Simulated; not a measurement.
Start from Mg₂Sn (space group Fm-3m, No. 225; a = 6.747 Å; relaxed with 0.1 eV smearing). Axes: x, y, z lie along the cube axes.

Level of theory: PBEsol (plane waves to 420 eV, PAW, scalar-relativistic without spin-orbit coupling).

Strains are applied to the cell and any free atomic positions relax.

One change was made to it. Results:

| quantity | base | after |
|---|---|---|
| shortest interatomic distance | 2.922 Å | 2.941 Å |
| energy relative to the base (free energy F) | 0 meV/atom | +2.3 meV/atom |

### Question
What was done to the base?
(A) uniaxial strain ε_zz = +1.00 %
(B) uniaxial strain ε_zz = +0.50 %
(C) uniaxial strain ε_zz = +2.00 %

### Answer
C, uniaxial strain ε_zz = +2.00 %. For comparison, the energy relative to the base in the other runs: uniaxial strain ε_zz = +0.50 % gives +0.2 meV/atom; uniaxial strain ε_zz = +1.00 % gives +0.6 meV/atom.

Whether these cells are dynamically stable was not tested.

The program is a quantum-chemistry and plane-wave code.
